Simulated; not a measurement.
Base system: CdF$_{2}$ in the fluorite structure (space group Fm-3m, No. 225; a = 5.4815 Å). Axes: x, y, z lie along the cube axes.

Computed with an electronic-structure code, PBE, PAW, cutoff 420 eV, scalar-relativistic without spin-orbit coupling.

Perturbation: every lattice vector is shortened by 0.50 %; the atoms relax in the strained cell.

Predict the stress tensor and what it implies for the stiffness.

Stress of the strained cell less that of the base (GPa, compression positive):
```
   1.46    0.00    0.00
   0.00    1.46    0.00
   0.00    0.00    1.46
```

Then B = −ΔP/(ΔV/V₀) with ΔV/V₀ = -0.0149 gives secant stiffness values (nonlinear terms included at this strain): B ≈ 98 GPa.

No phonon test of stability was made.
